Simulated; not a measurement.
## Rh, response to strain

The parent structure is Rh in the fcc (Cu type) structure (space group Fm-3m, No. 225; relaxed with 0.1 eV smearing).

```xyz
1
Lattice="0.0000 1.9161 1.9161 1.9161 0.0000 1.9161 1.9161 1.9161 0.0000" Properties=species:S:1:pos:R:3 pbc="T T T"
Rh     0.0000     0.0000     0.0000
```

Cartesian axes are those of the cell as printed.

Strains are applied to the cell and any free atomic positions relax; under biaxial strain the out-of-plane vector relaxes too; under stress the whole cell relaxes.

Method: PBE (plane waves to 420 eV, PAW, no SOC), earlier PAW set.

Notes on the quantities. energy relative to the base: free energy F; pressure: mean of the normal stresses, compression positive.

```json
[
 {"case": "base", "energy relative to the base": "0 meV/atom", "shortest interatomic distance": "2.710 Å", "pressure": "0.0 GPa", "space group": "Fm-3m (No. 225)"},
 {"case": "biaxial strain −2.52 %, plane normal [001], relaxed out of plane", "energy relative to the base": "+26 meV/atom", "shortest interatomic distance": "2.641 Å", "pressure": "8.2 GPa", "space group": "I4/mmm (No. 139)"},
 {"case": "biaxial strain −2.33 %, plane normal [001], relaxed out of plane", "energy relative to the base": "+22 meV/atom", "shortest interatomic distance": "2.647 Å", "pressure": "7.5 GPa", "space group": "I4/mmm (No. 139)"},
 {"case": "biaxial strain −0.82 %, plane normal [110], relaxed out of plane", "energy relative to the base": "+3.2 meV/atom", "shortest interatomic distance": "2.688 Å", "pressure": "3.0 GPa", "space group": "Immm (No. 71)"},
 {"case": "biaxial strain +3.58 %, plane normal [110], relaxed out of plane", "energy relative to the base": "+54 meV/atom", "shortest interatomic distance": "2.660 Å", "pressure": "-10.7 GPa", "space group": "Immm (No. 71)"},
 {"case": "biaxial strain −0.38 %, plane normal [111], relaxed out of plane", "energy relative to the base": "+0.7 meV/atom", "shortest interatomic distance": "2.699 Å", "pressure": "1.5 GPa", "space group": "R-3m (No. 166)"},
 {"case": "uniaxial strain ε_yy = −3.77 %", "energy relative to the base": "+27 meV/atom", "shortest interatomic distance": "2.659 Å", "pressure": "11.0 GPa", "space group": "I4/mmm (No. 139)"},
 {"case": "uniaxial strain ε_zz = −2.57 %", "energy relative to the base": "+12 meV/atom", "shortest interatomic distance": "2.675 Å", "pressure": "7.2 GPa", "space group": "I4/mmm (No. 139)"},
 {"case": "uniaxial stress, 8 GPa compression along z", "energy relative to the base": "+9.4 meV/atom", "shortest interatomic distance": "2.686 Å", "pressure": "–", "space group": "I4/mmm (No. 139)"},
 {"case": "uniaxial stress, 2 GPa tension along z", "energy relative to the base": "+0.6 meV/atom", "shortest interatomic distance": "2.704 Å", "pressure": "–", "space group": "I4/mmm (No. 139)"}
]
```

A biaxial case was relaxed in a doubled cell and then solved in the primitive one. Stability under load was not tested beyond the relaxation. All final runs are without spin polarisation. Rh lies near a magnetic instability that expansion can trigger; it was not tested.

The program is an electronic-structure code.
